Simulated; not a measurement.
Consider a (110) superlattice of 7 layers of InAs and 7 of AgI (both in the zinc blende type), in-plane lattice that of InAs; the cell holds In7As7Ag7I7 (AgI held in this type, which need not be the stable form); the substrate's cell, relaxed on its own mesh, departs from cubic by 0.2 %.

All values below come from PBE (plane waves to 420 eV, PAW). Spin–orbit coupling is left out; PBE gaps are too small against experiment; with elements this heavy it can move edges by tenths of an eV. Its k-point mesh 7×5×1, Fermi–Dirac width 0.01 eV.

Predict its period and gap.

The period comes out as 33.06 Å, the in-plane lattice vector is 4.378 Å and the strain of bulk AgI held on this lattice, in plane and along the normal comes out as -6.59 and -6.77 %, then +7.86 %. The PBE gap of the superlattice over the mesh and listed points off it is 0.15 eV.
